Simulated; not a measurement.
Take IrO2 in the rutile structure (space group P4_2/mnm, No. 136; a = 4.529 Å, c = 3.180 Å) as the base. Axes: x, y, z lie along a, b, c of the conventional cell.

All numbers come from PBE, no spin-orbit coupling, earlier PAW set.

For the base:

The pressure comes out as 0.0 GPa, the shortest interatomic distance is 1.976 Å and the band gap comes out as zero.

Perturbation: strain tensor (xx, yy, zz, yz, xz, xy) = (−2.11, +1.34, −0.79, +1.43, −0.97, −1.24) %; the atoms relax in the strained cell.

Problem. How does this affect the pressure?

Solution. The pressure (mean of the normal stresses, compression positive) goes from zero to 4.8 GPa.

Problem. What does the calculation give for the energy relative to the base after the change?

Solution. The energy goes up by 13 meV/atom.

Problem. What happens to the largest internal atomic displacement?

Solution. The largest internal atomic displacement is 0.034 Å.

Problem. How does this affect the shortest interatomic distance?

Solution. The shortest interatomic distance shrinks by 0.032 Å (1.976 Å → 1.944 Å).

Problem. What happens to the band gap?

Solution. The band gap is still zero.

Without a gap, meshes like the base's 10×10×15 leave anisotropic stresses uncertain by several tenths of a GPa, and small strain energies with them. Stability against distortions was not tested. No Hubbard U is applied, and correlation can decide whether such a compound is a metal. The final runs are not spin-polarised.
